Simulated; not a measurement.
Base system: SrNbO₃ in the cubic perovskite structure (space group Pm-3m, No. 221; a = 4.018 Å; a cell from a computed database, its experimental status unchecked). Axes: x, y, z lie along the cube axes.

Method: PBEsol, no SOC.

Before the change:

```
Quantity                         Value
-----------------------------  -------
Pressure                       0.0 GPa
Shortest interatomic distance  2.009 Å
```

Now apply this change: tensor shear ε_xz = −1.86 % (engineering shear γ = -0.0372), atoms relaxed at fixed cell.

What happens to the energy relative to the base, pressure and shortest interatomic distance?

The energy increases by 3.5 meV/atom; the pressure (mean of the normal stresses, compression positive) remains 0.0 GPa; the shortest interatomic distance remains 2.009 Å.

Without a gap, meshes like the base's 12×12×12 leave anisotropic stresses uncertain by several tenths of a GPa, and small strain energies with them. The cells carry an imposed strain or load. No phonon test of stability was made. No Hubbard U is applied, and correlation can decide whether such a compound is a metal. The final runs are not spin-polarised. An odd electron count without spin: SrNbO3. Many cubic perovskites are stable only at high temperature; tilts and polar distortions were not tested.
